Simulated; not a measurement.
Start from SnO (space group P4/nmm, No. 129; a = 3.769 Å, c = 4.557 Å; layered, stacked along the Cartesian z axis; relaxed with 0.1 eV smearing). Axes: x, y, z lie along a, b, c of the conventional cell.

Method: PBEsol-D3(BJ), spin-orbit coupling left out.

Before the change:

```
Quantity           Result
---------------  --------
Volume per atom  16.18 Å³
```

Modification: biaxial strain −1.20 %, plane normal [001], relaxed out of plane (Cartesian); in-plane vectors clamped, the third vector and the atoms free.

Problem. Estimate the effect on the in-plane stress.

Solution. The mean in-plane stress (compression positive) is +2.3 GPa.

Problem. What happens to the volume per atom?

Solution. The volume per atom decreases by 0.27 Å³, from 16.18 Å³ to 15.91 Å³.

Whether these cells are dynamically stable was not tested. All final runs are without spin polarisation.
